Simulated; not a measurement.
An input for (Ge)2/(MgSe)12 zinc blende (110) superlattice on MgSe (MgSe held in this type, which need not be the stable form):

Input:
```yaml
crystal:
  lattice:
    - [4.239295021, 0.0, 0.0]
    - [0.0, 5.994897276, 0.0]
    - [0.0, 0.0, 29.386792956]
  atoms:
    - { symbol: Ge, position: [0.0, 0.0, -0.000000021] }
    - { symbol: Ge, position: [0.5, 0.25, -0.000000021] }
    - { symbol: Ge, position: [0.5, 0.5, 0.067224479] }
    - { symbol: Ge, position: [0.0, 0.75, 0.067224479] }
    - { symbol: Mg, position: [0.0, 0.0, 0.136901329] }
    - { symbol: Se, position: [0.5, 0.25, 0.136901329] }
    - { symbol: Mg, position: [0.5, 0.5, 0.209030579] }
    - { symbol: Se, position: [0.0, 0.75, 0.209030579] }
    - { symbol: Mg, position: [0.0, 0.0, 0.281159829] }
    - { symbol: Se, position: [0.5, 0.25, 0.281159829] }
    - { symbol: Mg, position: [0.5, 0.5, 0.353289079] }
    - { symbol: Se, position: [0.0, 0.75, 0.353289079] }
    - { symbol: Mg, position: [0.0, 0.0, 0.425418329] }
    - { symbol: Se, position: [0.5, 0.25, 0.425418329] }
    - { symbol: Mg, position: [0.5, 0.5, 0.497547579] }
    - { symbol: Se, position: [0.0, 0.75, 0.497547579] }
    - { symbol: Mg, position: [0.0, 0.0, 0.569676879] }
    - { symbol: Se, position: [0.5, 0.25, 0.569676879] }
    - { symbol: Mg, position: [0.5, 0.5, 0.641806129] }
    - { symbol: Se, position: [0.0, 0.75, 0.641806129] }
    - { symbol: Mg, position: [0.0, 0.0, 0.713935379] }
    - { symbol: Se, position: [0.5, 0.25, 0.713935379] }
    - { symbol: Mg, position: [0.5, 0.5, 0.786064629] }
    - { symbol: Se, position: [0.0, 0.75, 0.786064629] }
    - { symbol: Mg, position: [0.0, 0.0, 0.858193879] }
    - { symbol: Se, position: [0.5, 0.25, 0.858193879] }
    - { symbol: Mg, position: [0.5, 0.5, 0.930323129] }
    - { symbol: Se, position: [0.0, 0.75, 0.930323129] }
basis:
  ecutwfc: 420
  ecutrho_ratio: 4
  xc_grid: 2
kpoints:
  mp_grid: { grid: [7, 5, 1] }
hamiltonian:
  xc: pbe
  dispersion: none
  pseudopotentials: { kind: paw }
scf:
  n_extra_bands: 25
  occupations: { method: fermi_dirac, width: 0.01 }
output:
  forces: true
  stress: true
  eigenstates:
    kpoints:
      - [0, 0, 0]
      - [0, 0, 0.5]
      - [0.5, 0.5, 0]
      - [0.5, 0, 0]
      - [0, 0.5, 0]
    e_range: [-4.0, 6.0]
    localisation: true
relax:
  f_tol: 0.02
  max_steps: 60
  cell: { fix: [a, b, angles], stress_tol: 0.08 }
```

Method: PBE (plane waves to 420 eV, PAW). Scalar-relativistic, without spin–orbit coupling. Its k-point mesh 7×5×1, Fermi–Dirac width 0.01 eV.

**Question.** What does the end of the output print (band table and long remarks left out, numbers rounded to eight decimals)?

**Answer.** 
```
SCF converged after 7 iterations
Free energy (F): -105923.049145 eV
Harris-Foulkes:  -105923.049145 eV  (|F-HF|=1.75e-10)
Internal energy: -105923.049145 eV  (E = F + TS)
E sigma→0 (E₀):  -105923.049145 eV
Fermi energy:    5.936876 eV
--- Per-component energies (eV) ---
  E_band       = -10042.138732
  E_kinetic    = 2782.163863
  E_local      = -64086.131912  (includes V_loc(G=0)·N_el)
  E_nonlocal   = -4343.515361
  E_hartree    = 28221.132232
  E_xc         = -1904.884216
  E_vxc        = -1890.465995  (∫ρ·V_xc dr)
  E_paw        = -34516.618036  (= ΣΔE_a)
  E_vpaw       = 1053.550362  (= ΣTr[D̂ρ^β])
  E_aug_tail   = -0.005829  (compensation charges beyond the density's cutoff)
  E_ewald      = -32075.189887
  E_smearing   = 0.000000  (= −TS)
  E_closure    = 0.000000  (closes the sum)
  Σ components = -105923.049145   (vs F -105923.049145, Δ=0.00e0)
--- Forces (eV/Å), atoms counted from 1 ---
  atom   1  Ge     0.00000000     0.01264184    -0.00000475
  atom   2  Ge     0.00000000    -0.01286735     0.00526305
  atom   3  Ge     0.00000000     0.01264184     0.00000475
  atom   4  Ge     0.00000000    -0.01286735    -0.00526305
  atom   5  Mg    0.00000000     0.00549465    -0.01073712
  atom   6  Se     0.00000000    -0.00489784     0.00601012
  atom   7  Mg    0.00000000     0.00012384    -0.00956757
  atom   8  Se     0.00000000    -0.00579625     0.00773125
  atom   9  Mg     0.00000000     0.00036957    -0.00087744
  atom  10  Se     0.00000000    -0.00168155     0.00436704
  atom  11  Mg     0.00000000    -0.00040759     0.00127259
  atom  12  Se     0.00000000    -0.00040074     0.00005408
  atom  13  Mg    0.00000000     0.00417394     0.00238380
  atom  14  Se     0.00000000     0.00072322    -0.00004141
  atom  15  Mg    0.00000000     0.00118906    -0.00128916
  atom  16  Se     0.00000000     0.00133521    -0.00043198
  atom  17  Mg    0.00000000     0.00118906     0.00128916
  atom  18  Se     0.00000000     0.00133521     0.00043198
  atom  19  Mg    0.00000000     0.00417394    -0.00238380
  atom  20  Se     0.00000000     0.00072322     0.00004141
  atom  21  Mg     0.00000000    -0.00040759    -0.00127259
  atom  22  Se     0.00000000    -0.00040074    -0.00005408
  atom  23  Mg     0.00000000     0.00036957     0.00087744
  atom  24  Se     0.00000000    -0.00168155    -0.00436704
  atom  25  Mg    0.00000000     0.00012384     0.00956757
  atom  26  Se     0.00000000    -0.00579625    -0.00773125
  atom  27  Mg    0.00000000     0.00549465     0.01073712
  atom  28  Se     0.00000000    -0.00489784    -0.00601012
  max |Σ_I F_I| component: 2.39e-8 eV/Å
--- Stress (GPa, compression-positive) ---
       -0.732243       0.000000      0.000000
        0.000000      -0.280615       0.000000
       0.000000       0.000000      -0.003704
  P = ⅓ Tr σ = -0.3389 GPa (-3.389 kbar)
--- Relaxed structure (4 steps of the walk, 4 accepted, 1 SCFs on fresh bases) ---
  F+E_penalty+E_count = -105923.04914495 eV   max|allowed force component| = 1.287e-2 eV/Å   (the final SCF, on the basis selected at the relaxed cell)
  cell:  # Å, volume = 751.9295 Å³
    - [4.23929502, 0.0, 0.0]
    - [0.0, 5.99489728, 0.0]
    - [0.0, 0.0, 29.58705419]
  atoms:
    - { symbol: Ge, position: [0.0, -0.03458963, 0.00464063] }
    - { symbol: Ge, position: [0.50000000, 0.20074092, -0.00258176] }
    - { symbol: Ge, position: [0.50000000, 0.46541037, 0.06258383] }
    - { symbol: Ge, position: [0.0, 0.70074092, 0.06980622] }
    - { symbol: Mg, position: [0.0, -0.00593387, 0.13817668] }
    - { symbol: Se, position: [0.50000000, 0.25370237, 0.13867429] }
    - { symbol: Mg, position: [0.50000000, 0.51104128, 0.21064440] }
    - { symbol: Se, position: [0.0, 0.75922210, 0.21206314] }
    - { symbol: Mg, position: [0.0, 0.00956721, 0.28335919] }
    - { symbol: Se, position: [0.50000000, 0.25928844, 0.28225845] }
    - { symbol: Mg, position: [0.50000000, 0.50819953, 0.35419608] }
    - { symbol: Se, position: [0.0, 0.75814182, 0.35470928] }
    - { symbol: Mg, position: [0.0, 0.00774960, 0.42631093] }
    - { symbol: Se, position: [0.50000000, 0.25795102, 0.42592164] }
    - { symbol: Mg, position: [0.50000000, 0.50742225, 0.49766274] }
    - { symbol: Se, position: [0.0, 0.75749696, 0.49790181] }
    - { symbol: Mg, position: [0.0, 0.00742225, 0.56956172] }
    - { symbol: Se, position: [0.50000000, 0.25749696, 0.56932264] }
    - { symbol: Mg, position: [0.50000000, 0.50774960, 0.64091353] }
    - { symbol: Se, position: [0.0, 0.75795102, 0.64130282] }
    - { symbol: Mg, position: [0.0, 0.00819953, 0.71302838] }
    - { symbol: Se, position: [0.50000000, 0.25814182, 0.71251518] }
    - { symbol: Mg, position: [0.50000000, 0.50956721, 0.78386526] }
    - { symbol: Se, position: [0.0, 0.75928844, 0.78496601] }
    - { symbol: Mg, position: [0.0, 0.01104128, 0.85658006] }
    - { symbol: Se, position: [0.50000000, 0.25922210, 0.85516132] }
    - { symbol: Mg, position: [0.50000000, 0.49406613, 0.92904778] }
    - { symbol: Se, position: [0.0, 0.75370237, 0.92855016] }
```

Cost: about 10 core-minutes (a rough figure).
